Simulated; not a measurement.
The parent structure is Mg$_{2}$Ge in the anti-fluorite structure (space group Fm-3m, No. 225; a = 6.421 Å).

It is then changed as follows: a negative pressure, −1 GPa.

Levels (PAW): PBE (420 eV, no spin-orbit coupling); HSE06 (420 eV, no spin-orbit coupling).

The geometry is relaxed with PBE.

| Property | Value |
|---|---|
| PBE lowest conduction level above the VBM at special points | X 0.18 eV; K 0.69 eV; U 0.69 eV; Γ 0.83 eV |

With HSE06 at the same geometry, the lowest conduction level above the VBM at special points becomes X 0.54 eV; K 1.12 eV; U 1.12 eV; Γ 1.46 eV (PBE: X 0.18 eV; K 0.69 eV; U 0.69 eV; Γ 0.83 eV).

Single points use the geometry relaxed with PBE. HSE06 gaps are upper bounds (no full band path). The levels and masses belong to the bands next to the band gap. Load acts through the strain it causes; cell and atoms are relaxed under it. Stability against distortions was not tested.
